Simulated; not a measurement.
## Defect calculation: Ru on the Si site (Ru_Si) in alpha quartz

Calculation: PBE, PAW (plane waves to 420 eV). The supercell holds 72 host sites (2×2×2 repeats of a cell of 9 atoms), with a 2×2×2 Γ-centred k-point sampling for the final energies. Site at the start: the Si site. Energies of charged states are corrected for periodic images (point charge plus alignment at distant sites). Dielectric constants: PBE linear response of the host. Host gap at this level: 5.68 eV. These values are not converged in cell size to better than tenths of an eV. Levels are measured in PBE's own, too narrow, gap. Spin–orbit coupling is left out. Each state is the lowest found from its start.

Formation energies E_f are given with the Fermi level at the valence-band maximum. Chemical conditions: Si-rich (Δμ(Si) = 0.00 eV, Δμ(Ru) = -1.27 eV, bounded by RuSi (P2_13); only phases computed here count, gases as isolated molecules at 0 K). Reference phases: Ru: hcp Ru, Si: silicon.

Charges with a result: +1, 0, −1. Others weren't obtained, and one of them could lie lower, also by skipping a charge.

| charge | moment (μB) | point group | largest move off a lattice site (Å) | image correction with alignment (eV) | E_f, Si-rich (eV) | above the lowest spin state (eV) |
|---|---|---|---|---|---|---|
| +1 | 1.0 | C2 | 0.41 | 0.59 | 8.12 | 0.00 |
| +1 | 1.0 | C2 | 0.41 | 0.59 | 8.12 | 0.00 |
| 0 | 0.0 | C1 | 0.42 | 0.00 | 9.75 | 0.00 |
| 0 | not spin-polarised | C1 | 0.42 | 0.00 | 9.75 | 0.00 |
| −1 | 1.0 | C2 | 0.52 | 0.20 | 13.60 | 0.00 |
| −1 | 1.0 | C2 | 0.52 | 0.20 | 13.60 | 0.00 |

Point groups are those of the whole cell at tolerances of 0.03 and 0.1 Å ("near" where only the looser one holds); none is given for unsettled states.

Starting moments that weren't kept: charge +1 began with 3 μB and ended with 1.0; charge 0 began with 4 μB and ended with 0.0; charge −1 began with 5 μB and ended with 1.0.

Transition levels above the valence-band maximum: ε(+1/0) = 1.63 eV; ε(0/−1) = 3.85 eV. On the lower envelope of the bound states, inside the gap: (+1/0) at 1.63 eV; (0/−1) at 3.85 eV.

Flagged in the runs: a host whose relaxation on this sampling wasn't shown to rest, a strain field that reaches the edge of the cell.

All states together cost very roughly 5 core-hours.
